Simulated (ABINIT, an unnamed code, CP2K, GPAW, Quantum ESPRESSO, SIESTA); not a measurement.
## Cl (P1, 4 atoms in the cell) computed with different codes at matched settings

Self-consistent single point, at a second geometry (lattice scaled by 0.98). First geometry:

```yaml
crystal:
  lattice:
    - [2.24000, -3.12000, 0.00000]
    - [2.24000, 3.12000, 0.00000]
    - [0.00000, 0.00000, 8.26000]
  atoms:
    - { symbol: Cl, position: [0.87731, 0.88016, 0.89943] }
    - { symbol: Cl, position: [0.62048, 0.61789, 0.39772] }
    - { symbol: Cl, position: [0.38146, 0.37820, 0.60284] }
    - { symbol: Cl, position: [0.12075, 0.12376, 0.10000] }
```

Shared settings, as the unnamed code writes them: kpoints.mp_grid.grid = 7 7 3; scf.occupations.method = fermi_dirac; scf.occupations.width = 0.02 eV. Potentials and cutoffs stand in the table.

```csv
code,model,ΔF from the first geometry (meV/atom),pressure (GPa),largest force (eV/Å),gap on the mesh (eV),cutoff
CP2K,"PBE, GPW, DZVP-MOLOPT-SR-GTH basis, GTH-PBE potentials (GTH_POTENTIALS)",26.1,3.64,1.619,2.681,grid 400 Ry
unnamed code,"PBE, default PAW files",26.4,3.64,1.503,2.787,default
GPAW,"PBE, GPAW PAW datasets PBE (gpaw-data 1.0.1)",28.1,3.60,1.597,2.786,550 eV
SIESTA,"GGA PBE, numerical atomic orbitals TZP, PseudoDojo PBE standard norm-conserving potentials (rewritten from UPF to PSML)",20.4,3.16,2.267,2.796,grid 300 Ry
Quantum ESPRESSO,"PBE, PseudoDojo standard norm-conserving (PBE) pseudopotentials",25.8,3.56,1.476,2.768,60 Ry
ABINIT,"PBE, norm-conserving pseudopotentials (PseudoDojo nc-sr-05 PBE standard)",25.8,3.55,1.476,2.768,29 Ha
```

Size of the force on each atom (eV/Å): Sizes of forces hide their directions.

| code | Cl1 | Cl2 | Cl3 | Cl4 |
|---|---|---|---|---|
| CP2K | 1.615 | 1.124 | 1.120 | 1.619 |
| unnamed code | 1.499 | 1.019 | 1.016 | 1.503 |
| GPAW | 1.595 | 1.105 | 1.102 | 1.597 |
| SIESTA | 2.264 | 1.745 | 1.741 | 2.267 |
| Quantum ESPRESSO | 1.473 | 0.997 | 0.994 | 1.476 |
| ABINIT | 1.473 | 0.997 | 0.994 | 1.476 |

Gaps are read on the mesh.

The spread over the programs that give each value: ΔF from the first geometry within 7.7 meV/atom; pressure within 0.48 GPa; largest force within 0.791 eV/Å; gap on the mesh within 0.115 eV.

CP2K and SIESTA use small atom-centred bases, whose incompleteness enters pressures, forces and empty levels differently from a plane-wave cutoff. The unnamed code's pressure is given at a fixed set of plane waves, as the other plane-wave codes print theirs. In the force vectors, CP2K (by 0.129), GPAW (by 0.109) and SIESTA (by 0.778) lie more than 0.08 eV/Å from the median of the plane-wave programs.

The starting cell has typed, rounded lattice constants, without a prior relaxation at this level. Its atoms were displaced at random from the sites of space group no. 64. For this run, on top of that: lattice scaled by 0.98.

Keys are those of the unnamed code.
